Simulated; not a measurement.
Starting structure for a constructed model of the (000-1) surface of wurtzite GaN, N-terminated, 2x2 Si adatom at T4 (bottom of the slab: 3 H on 4 bottom sites).

```yaml
crystal:
  lattice:
    - [6.43695, 0.00000, 0.00000]
    - [-3.21848, 5.57456, 0.00000]
    - [0.00000, 0.00000, 31.00000]
  atoms:
    - { symbol: Ga, position: [0.33333, 0.16667, 0.31732] }
    - { symbol: Ga, position: [0.83333, 0.16667, 0.31732] }
    - { symbol: Ga, position: [0.33333, 0.66667, 0.31732] }
    - { symbol: Ga, position: [0.83333, 0.66667, 0.31732] }
    - { symbol: N, position: [0.16667, 0.33333, 0.33817] }
    - { symbol: N, position: [0.66667, 0.33333, 0.33817] }
    - { symbol: N, position: [0.16667, 0.83333, 0.33817] }
    - { symbol: N, position: [0.66667, 0.83333, 0.33817] }
    - { symbol: Ga, position: [0.16667, 0.33333, 0.40189] }
    - { symbol: Ga, position: [0.66667, 0.33333, 0.40189] }
    - { symbol: Ga, position: [0.16667, 0.83333, 0.40189] }
    - { symbol: Ga, position: [0.66667, 0.83333, 0.40189] }
    - { symbol: N, position: [0.33333, 0.16667, 0.42273] }
    - { symbol: N, position: [0.83333, 0.16667, 0.42273] }
    - { symbol: N, position: [0.33333, 0.66667, 0.42273] }
    - { symbol: N, position: [0.83333, 0.66667, 0.42273] }
    - { symbol: Ga, position: [0.33333, 0.16667, 0.48645] }
    - { symbol: Ga, position: [0.83333, 0.16667, 0.48645] }
    - { symbol: Ga, position: [0.33333, 0.66667, 0.48645] }
    - { symbol: Ga, position: [0.83333, 0.66667, 0.48645] }
    - { symbol: N, position: [0.16667, 0.33333, 0.50730] }
    - { symbol: N, position: [0.66667, 0.33333, 0.50730] }
    - { symbol: N, position: [0.16667, 0.83333, 0.50730] }
    - { symbol: N, position: [0.66667, 0.83333, 0.50730] }
    - { symbol: Ga, position: [0.16667, 0.33333, 0.57102] }
    - { symbol: Ga, position: [0.66667, 0.33333, 0.57102] }
    - { symbol: Ga, position: [0.16667, 0.83333, 0.57102] }
    - { symbol: Ga, position: [0.66667, 0.83333, 0.57102] }
    - { symbol: N, position: [0.33333, 0.16667, 0.59187] }
    - { symbol: N, position: [0.83333, 0.16667, 0.59187] }
    - { symbol: N, position: [0.33333, 0.66667, 0.59187] }
    - { symbol: N, position: [0.83333, 0.66667, 0.59187] }
    - { symbol: Ga, position: [0.33333, 0.16667, 0.65558] }
    - { symbol: Ga, position: [0.83333, 0.16667, 0.65558] }
    - { symbol: Ga, position: [0.33333, 0.66667, 0.65558] }
    - { symbol: Ga, position: [0.83333, 0.66667, 0.65558] }
    - { symbol: N, position: [0.16667, 0.33333, 0.67643] }
    - { symbol: N, position: [0.66667, 0.33333, 0.67643] }
    - { symbol: N, position: [0.16667, 0.83333, 0.67643] }
    - { symbol: N, position: [0.66667, 0.83333, 0.67643] }
    - { symbol: H, position: [0.33333, 0.16667, 0.26603] }
    - { symbol: H, position: [0.83333, 0.16667, 0.26603] }
    - { symbol: H, position: [0.33333, 0.66667, 0.26603] }
    - { symbol: Si, position: [0.33333, 0.16667, 0.73397] }
```

The numbers are results of PBE (plane waves to 420 eV, PAW), not measurements.

Model: 44-atom slab, 14.5 Å thick at the start with caps and adatoms, 4x4x1 mesh, Fermi-Dirac 0.025 eV, dipole correction, 8 atoms held, the rest relaxed; held to the start's symmetry, so lower structures may exist; spin-polarised, no spin-orbit, no U. Held atoms (counted from 1): 9, 10, 11, 12, 13, 14, 15, 16.

### Question
Which atoms move most when this structure relaxes, how far, and what energy is gained?

### Answer
the energy falls by 3.29 eV; 3 N–Si bonds formed. In PBE it lies 0.20 eV a 1x1 cell over the lowest computed structure of the same composition (2x2 Si adatom at H3). Moves over a fifth of the largest (Å, atoms counted from 1):

| atom | Δx | Δy | Δz |
|---|---|---|---|
| Si44 | 0.00 | 0.00 | -0.70 |
| Ga33 | 0.00 | 0.00 | -0.51 |
| Ga4 | 0.00 | 0.00 | 0.34 |
| N29 | 0.00 | 0.00 | -0.34 |
| N37 | 0.20 | -0.12 | 0.08 |
| N38 | -0.20 | -0.12 | 0.08 |
| N39 | 0.00 | 0.23 | 0.08 |
| Ga34 | 0.00 | -0.06 | 0.24 |
| Ga35 | 0.05 | 0.03 | 0.24 |
| Ga36 | -0.05 | 0.03 | 0.24 |

Path of the relaxation:

```csv
step,E − E_final (eV)
1,3.286
2,1.597
3,0.631
4,0.359
6,0.040
7,0.005
8,0.000
9,0.000
```
